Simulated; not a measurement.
The starting structures come from a database of crystals and need not be the phases stable at ambient conditions.

Evanescent states of BaTe2 (I4/mcm, not sure to be the ambient phase, 6 atoms a cell, 40.0 Å³ an atom) along the normal of (101)

Computed with r2SCAN (plane waves, PAW).

The gap is the functional's own, uncorrected, and κ follows it; spin-orbit coupling is left out.

Energies count from the valence-band top; κ is the least over a 6×6 mesh across the current.

```
E (eV)  κ (1/Å)  where
------  -------  -----
0.03      0.058  off Γ
0.09      0.100  off Γ
0.15      0.126  off Γ
0.21        [?]  off Γ
0.27        [?]  off Γ
0.33        [?]  off Γ
0.39        [?]  off Γ
0.45        [?]  off Γ
0.51        [?]  off Γ
0.57        [?]  off Γ
0.63      0.129  off Γ
0.69      0.111  off Γ
0.75      0.078  off Γ
```

### Question
Complete the blanks.

### Answer

- 0.21, κ (1/Å): 0.147
- 0.27, κ (1/Å): 0.164
- 0.33, κ (1/Å): 0.179
- 0.39, κ (1/Å): 0.174
- 0.45, κ (1/Å): 0.165
- 0.51, κ (1/Å): 0.156
- 0.57, κ (1/Å): 0.144
